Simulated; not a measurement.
CdSe under load (space group P6_3mc), r2SCAN with spin-orbit coupling, rigid bands run with an electronic-structure code. Condition of this run: hydrostatic pressure of -2.1 GPa (compression positive) (the target of the relaxation). Band gap 0.94 eV, N_c = 7.85e17 cm⁻³ and N_v = 2.57e19 cm⁻³ at 300 K, conductivity masses along y (a = (4.37, 0.00, 0.00) Å; b = (-2.18, 3.78, 0.00) Å; c = (0.00, 0.00, 7.13) Å) of 0.108 mₑ (electrons) and 0.951 mₑ (holes). Take k_BT = 0.02585 eV.

Find the intrinsic carrier density and the intrinsic Fermi level.

n_i = √(N_c N_v) exp(−E_g/2k_BT) = 4.49e18 × exp(−18.18) = 5.7e10 cm⁻³. The level lies (k_BT/2) ln(N_v/N_c) = 45 meV from mid-gap (positive towards the conduction band). Each 0.1 eV added to the gap lowers n_i by a factor of 6.9.

What thermal injection velocity √(2k_BT/πm) limits a ballistic channel along the direction named?

1.64e7 cm/s for electrons and 5.52e6 cm/s for holes, a ratio of √(m_h/m_e) = 2.97, for dilute carriers.

What built-in voltage has an abrupt junction with N_A = 1e17 and N_D = 1e17 cm⁻³, all dopants ionised?

V_bi = E_g/e − (k_BT/e) ln(N_c N_v/(N_A N_D)) = 0.94 − 0.02585 × 7.61 = 0.74 V, for the computed gap.

Rigid bands with the computed gap; masses take one relaxation time for all states. Geometry: cell and atoms relaxed with PBEsol.
